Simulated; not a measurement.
A bare Ru wire along [11-20], 9 atoms a period, relaxed period 2.642 Å, atoms relaxed at each strain.

```tsv
strain	energy (meV a period)	axial force (nN)
-0.015	+44.1	-3.71
+0.015	+39.0	+3.06
```

All values below come from PBE (plane waves to 420 eV, PAW). Mesh 1×1×24. No spin polarisation, so a magnetic state wasn't tested. It repeats along c; a and b span vacuum. An idealised model, cut from the bulk lattice. It keeps the symmetry and period of its start, so it need not be a minimum against all distortions. Buckling under compression is shut out by symmetry and the short period. Energies are free energies at a Fermi–Dirac width of 0.05 eV, from the unstrained cell.

Largest distance between nuclei across the axis 6.1 Å.

### Question
Work out the axial stiffness dF/dε in two ways, and what it means for a modulus.

### Answer
From the forces: (+3.06 − (-3.71))/0.030 = 226 nN. From the energies: (E₊ + E₋)/(ε² c) = 0.0831 eV/(0.015² × 2.642 Å) = 139.8 eV/Å = 224 nN. The two agree to within 1 %. A modulus needs an area, which is a convention at this size: a disc as wide as the nuclei (6.1 Å) gives 773 GPa, one 2.5 Å wider 389 GPa.
